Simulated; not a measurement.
V3Ge: response to strain

The reference is V3Ge in the A15 (Cr3Si type) structure (space group Pm-3n, No. 223).

```yaml
crystal:
  lattice:
    - [4.70453, 0.00000, 0.00000]
    - [0.00000, 4.70453, 0.00000]
    - [0.00000, 0.00000, 4.70453]
  atoms:
    - { symbol: V, position: [0.50000, 0.25000, 0.00000] }
    - { symbol: V, position: [0.50000, 0.75000, 0.00000] }
    - { symbol: V, position: [0.25000, 0.00000, 0.50000] }
    - { symbol: V, position: [0.75000, 0.00000, 0.50000] }
    - { symbol: V, position: [0.00000, 0.50000, 0.25000] }
    - { symbol: V, position: [0.00000, 0.50000, 0.75000] }
    - { symbol: Ge, position: [0.50000, 0.50000, 0.50000] }
    - { symbol: Ge, position: [0.00000, 0.00000, 0.00000] }
```

Cartesian axes are those of the cell as printed.

Strains are applied to the cell and any free atomic positions relax; under biaxial strain the out-of-plane vector relaxes too.

The values are results of Kohn–Sham DFT with the PBEsol functional, run with PAW and 420 eV plane waves, scalar-relativistic without spin-orbit coupling, not measurements.

Notes on the quantities. energy relative to the base: free energy F.

| case | energy relative to the base | volume per atom | space group |
|---|---|---|---|
| base | 0 meV/atom | 13.02 Å³ | Pm-3n (No. 223) |
| biaxial strain +4.11 %, plane normal [001], relaxed out of plane | +39 meV/atom | 13.65 Å³ | P4_2/mmc (No. 131) |
| biaxial strain −0.99 %, plane normal [110], relaxed out of plane | +1.9 meV/atom | 12.91 Å³ | Cccm (No. 66) |
| uniaxial strain ε_zz = −1.49 % | (withheld) | 12.82 Å³ | P4_2/mmc (No. 131) |
| tensor shear ε_xz = +0.83 % | +0.6 meV/atom | 13.01 Å³ | Cccm (No. 66) |

Some entries are withheld; estimate them.


- uniaxial strain ε_zz = −1.49 %, energy relative to the base: +2.3 meV/atom

Without a gap, meshes like the base's 10×10×10 leave anisotropic stresses uncertain by several tenths of a GPa, and small strain energies with them. Stability against distortions was not tested. Starting moments died away, wholly or in part, for the base; another magnetic solution may exist. The final runs are not spin-polarised.
